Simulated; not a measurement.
Starting structure for H2S on the (101) surface of alpha cristobalite (a metastable polymorph) (every outer O closed by H; a constructed slab, bottom: O), one in a cell of 44 Å², started at the site 'top H'.

Host crystal: alpha cristobalite, with a band gap (PBE, scalar-relativistic without spin-orbit coupling).

```
CELL_PARAMETERS angstrom
      5.08305     0.00000     0.00000
      0.00000     8.73100     0.00000
      0.00000     0.00000    29.00000
ATOMIC_POSITIONS crystal
  O  0.84025 0.17078 0.36023
  O  0.19192 0.45773 0.36063
  Si 0.79745 0.09103 0.41061
  O  0.82663 0.90518 0.40492
  Si 0.27273 0.53864 0.41033
  O  0.50006 0.12098 0.42955
  O  0.52545 0.65126 0.40328
  O  0.02191 0.63473 0.42838
  O  0.00162 0.16350 0.44839
  Si 0.76255 0.74240 0.42992
  O  0.33595 0.40523 0.44813
  Si 0.29806 0.22320 0.45987
  O  0.68036 0.77351 0.48314
  O  0.35596 0.19884 0.51441
  Si 0.65478 0.74905 0.53825
  O  0.70621 0.56997 0.55053
  Si 0.26806 0.23115 0.56754
  O  0.35844 0.79899 0.55291
  O  0.49942 0.32480 0.59415
  O  0.99806 0.32959 0.56842
  O  0.85764 0.86310 0.56523
  Si 0.75811 0.43390 0.58847
  O  0.22328 0.06563 0.59307
  Si 0.15055 0.88533 0.58660
  O  0.81795 0.50655 0.63921
  O  0.13653 0.79888 0.63730
  H  0.95283 0.26135 0.35900
  H  0.33628 0.43826 0.33958
  H  0.93729 0.59422 0.64082
  H  0.28809 0.80791 0.65738
  S  0.28809 0.80790 0.72220
  H  0.47105 0.91900 0.72565
  H  0.47105 0.69681 0.72565
```

Level of theory: PBE with D3(BJ) dispersion (plane waves to 420 eV, PAW).

Slab: 33 atoms, 9.2 Å thick at the start with caps and adatoms under the adsorbate (thin: gaps and levels are the slab's own); k 4x3x1, smearing 0.01 eV, dipole-corrected; 15 atoms held, the rest relaxed; no symmetry held; no spin, no spin-orbit, no U. Held atoms (counted from 1): 1, 2, 3, 4, 5, 6, 7, 8, 9, 10, 11, 12, 13, 27, 28.

Q: Which atoms move most when this structure relaxes, how far, and what energy is gained?

A: the energy falls by 0.76 eV. At the end no host atom lies within bonding distance. In D3-corrected PBE it is, or lies within 0.03 eV of, the lowest of the starts that converged. Moves over a fifth of the largest (Å, atoms counted from 1):

```tsv
atom	Δx	Δy	Δz
H32	1.58	-0.76	-1.24
S31	1.50	-0.26	-0.37
H33	0.79	-0.55	-0.93
```

Path of the relaxation:

| step | E − E_final (eV) | largest force component (eV/Å) |
|---|---|---|
| 1 | 0.763 | 2.375 |
| 3 | 0.286 | 0.572 |
| 6 | 0.159 | 0.246 |
| 8 | 0.103 | 0.185 |
| 10 | 0.053 | 0.117 |
| 12 | 0.026 | 0.352 |
| 15 | 0.003 | 0.175 |
| 18 | 0.000 | 0.024 |
